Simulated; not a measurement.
**Lattice parameter c of InSb (model structure, started from the WC type, P-6m2, No. 187, 2 atoms in the cell) at several levels of theory**

No measured value is used here.

| level (code) | value (Å) |
|---|---|
| PBE | 3.801 |
| PBEsol | 3.829 |
| PBE-D3(BJ) | 3.861 |
| r²SCAN | 3.772 |

The program's density-functional and Hartree–Fock values are scalar-relativistic unless marked +SOC, with PAW data made under PBE.

A model structure was made by putting elements into a prototype or built by hand; it is no filed structure, need not be a known phase, and can be a saddle point held by its symmetry.

The program is a first-principles code.
